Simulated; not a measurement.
A self-consistent single point of WSi2 (I4mm, 3 atoms in the cell) with the unnamed code.

Computed with PBE (plane waves, PAW; the unnamed code).

The change in words: lattice scaled by 0.98; basis.ecutrho_ratio: default → 12. Reference geometry:
```yaml
crystal:
  lattice:
    - [-1.60018, 1.60018, 3.90326]
    - [1.60018, -1.60018, 3.90326]
    - [1.60018, 1.60018, -3.90326]
  atoms:
    - { symbol: Si, position: [0.67141, 0.67141, 0.00000] }
    - { symbol: Si, position: [0.33500, 0.33500, 0.00000] }
    - { symbol: W, position: [0.00000, 0.00000, 0.00000] }
```

Reference input (self-consistent single point, DFT, PBE, plane waves, default PAW files): basis.ecutwfc = 420 eV; kpoints.mp_grid.grid = 12 12 12; hamiltonian.xc = pbe; hamiltonian.pseudopotentials = {kind: paw} (the program's default PAW files); scf.occupations.method = gaussian; scf.occupations.width = 0.1 eV. This run's input differs from it in these lines:

Unnamed-code input:
```diff
@@ -2,5 +2,5 @@
   lattice:
-    - [-1.60018500, 1.60018500, 3.90325500]
-    - [1.60018500, -1.60018500, 3.90325500]
-    - [1.60018500, 1.60018500, -3.90325500]
+    - [-1.56818100, 1.56818100, 3.82519000]
+    - [1.56818100, -1.56818100, 3.82519000]
+    - [1.56818100, 1.56818100, -3.82519000]
   atoms:
@@ -11,2 +11,3 @@
   ecutwfc: 420.0 eV
+  ecutrho_ratio: 12
 kpoints:
```

Output, abridged:

```
SCF iter   1: F=—  HF=-11657.230493 eV  |F-HF|=—  |Δ(HF+E_count)|=         —  Δρ=3.97e-3  dr2=4.27e-3  ethr=1.77e-3  ⟨swp⟩=5.1  Hψ=14157  notcnv=0
all-band conjugate gradients solve this SCF's bands
preconditioner: auto → Kerker (q_TF=auto, 2.495 Å⁻¹)
SCF iter   2: F=—  HF=-11657.230178 eV  |F-HF|=—  |Δ(HF+E_count)|=   3.15e-4  Δρ=2.32e-3  dr2=1.69e-3  ethr=1.94e-5  ⟨swp⟩=1.0  Hψ=3749  notcnv=0
SCF iter   3: F=—  HF=-11657.229907 eV  |F-HF|=—  |Δ(HF+E_count)|=   2.72e-4  Δρ=2.42e-4  dr2=1.86e-5  ethr=7.67e-6  ⟨swp⟩=2.1  Hψ=3377  notcnv=0
SCF iter   4: F=—  HF=-11657.229905 eV  |F-HF|=—  |Δ(HF+E_count)|=   1.17e-6  Δρ=7.77e-5  dr2=4.88e-6  ethr=8.47e-8  ⟨swp⟩=2.0  Hψ=3580  notcnv=0
SCF iter   5: F=—  HF=-11657.229904 eV  |F-HF|=—  |Δ(HF+E_count)|=   1.06e-6  Δρ=2.32e-5  dr2=2.45e-7  ethr=2.22e-8  ⟨swp⟩=2.4  Hψ=3316  notcnv=0
SCF iter   6: F=-11657.229904 eV  HF=-11657.229904 eV  |F-HF|=4.38e-10  |Δ(HF+E_count)|=   3.03e-8  Δρ=3.41e-6  dr2=3.13e-9  ethr=4.55e-10  ⟨swp⟩=5.4  Hψ=9479  notcnv=0
SCF 1 converged in 6 iterations: F = -11657.229904 eV  dr2 = 3.13e-9
Free energy (F): -11657.229904 eV
Internal energy: -11657.228965 eV  (E = F + TS)
E sigma→0 (E₀):  -11657.229434 eV
Entropy (-TS):   -0.000940 eV (-0.313 meV/atom)
Fermi energy:    18.228215 eV
--- Forces (eV/Å), atoms counted from 1 ---
  atom   1  Si     0.00000000     0.00000000    -0.52570082
  atom   2  Si    -0.00000000    -0.00000000     0.03045566
  atom   3  W     -0.00000000     0.00000000     0.49524559
--- Stress (GPa, compression-positive) ---
       21.562937       0.000000       0.000000
        0.000000      21.562937       0.000000
       -0.000000       0.000000      24.827051
  P = ⅓ Tr σ = 22.6510 GPa (226.510 kbar)
  The stress holds the Pulay correction. Without it, at fixed plane waves, as pw.x and ABINIT print it: P = 22.5972 GPa
```

The run converged in 6 iterations. Against the reference run the free energy goes up by 67.1 meV/atom, the pressure goes from 5.67 to 22.65 GPa and the largest force goes from 0.573 to 0.526 eV/Å.

The starting cell has typed, rounded lattice constants, without a prior relaxation at this level. Its lattice was rescaled by up to half a per cent. One atom was moved a little off its site on purpose. For this run, on top of that: lattice scaled by 0.98. Spin polarisation is off. The unnamed code's pressure includes its estimate of the finite-basis (Pulay) stress.
